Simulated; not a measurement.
Levels about the gap of amorphous Si₂₄O₄₉Mn (74 atoms in a cell of 1114 Å³, 2.26 g/cm³; zone centre alone, so wide bands show as single levels with stretches between that a denser mesh fills), at the geometry that PBE relaxed, where it gives 0.7 GPa on a denser mesh. The participation number counts the atoms over which a state spreads; weights are charges in smoothed Voronoi cells. The levels come from a single point, so bond lengths are those of that geometry. Method of the levels: PBE, scalar-relativistic without spin-orbit coupling. Sampling: the zone centre alone; Fermi-Dirac width 0.01 eV; collinear spin, started from moments on atoms; no Hubbard U, moments started parallel, and no other order was tried (at the end a net moment of 5.0 μB). In the spin-polarised cell the level spacing at the Fermi energy can part levels of unlike spin. At PBE the levels at both edges of the gap are localised (3d states of the Mn atom, mixed with O), and the nearest spread-out levels lie 5.2 eV apart at the zone centre.

The cell was made by melting and quenching with the CHGNet potential and then relaxed with DFT. O atoms were pushed apart under 1.9 Å during the dynamics, to hinder bonds among them. The hot cell started wider than the set density and was brought back towards it in steps. It is the lowest in DFT energy of 3 quenches. It is a model cell: composition and starting density were chosen by hand, and all elements were melted together. No dispersion term was used. Its density started from a set value of 2.26 and ended at 2.26 g/cm³. The quench (nominally 320 K/ps over its main leg) was far faster than any real one, so the model tends to hold more defects than a real film. Values belong to this one cell and scatter from quench to quench. The volume was held where the preparation left it and the shape relaxed, at a PBE pressure of 0.7 GPa. Stress components on the final sampling reach 0.7 GPa.

| E - E(highest filled), eV | filling | spin | participation number | largest on | weight O | weight Mn | weight Si |
|---|---|---|---|---|---|---|---|
| -2.08 | filled | dn | 5.1 | O, 2 neighbours | 0.95 | 0.01 | 0.03 |
| -1.92 | filled | dn | 4.2 | O, 2 neighbours | 0.94 | 0.03 | 0.03 |
| -1.59 | filled | up | 1.7 | Mn, 3 neighbours | 0.24 | 0.75 | 0.01 |
| -1.29 | filled | up | 2.3 | Mn, 3 neighbours | 0.34 | 0.64 | 0.02 |
| -0.73 | filled | up | 2.2 | Mn, 3 neighbours | 0.34 | 0.63 | 0.03 |
| -0.36 | filled | up | 2.2 | Mn, 3 neighbours | 0.33 | 0.65 | 0.03 |
| 0.00 | filled | up | 2.3 | Mn, 3 neighbours | 0.33 | 0.64 | 0.03 |
| 2.34 | empty | dn | 1.6 | Mn, 3 neighbours | 0.17 | 0.78 | 0.05 |
| 2.55 | empty | dn | 1.7 | Mn, 3 neighbours | 0.19 | 0.76 | 0.05 |
| 2.62 | empty | dn | 2.3 | Mn, 3 neighbours | 0.26 | 0.66 | 0.08 |
| 2.79 | empty | up | 51.5 | Mn, 3 neighbours | 0.65 | 0.07 | 0.28 |
| 2.97 | empty | dn | 1.6 | Mn, 3 neighbours | 0.17 | 0.79 | 0.04 |
| 3.25 | empty | dn | 5.2 | Mn, 3 neighbours | 0.41 | 0.43 | 0.16 |
| 3.40 | empty | dn | 1.6 | Mn, 3 neighbours | 0.18 | 0.79 | 0.03 |

Most localised among these is the empty level at +3.40 eV, on a Mn atom, which has 3 neighbours (O 1.86 Å, O 1.88 Å, O 2.45 Å).
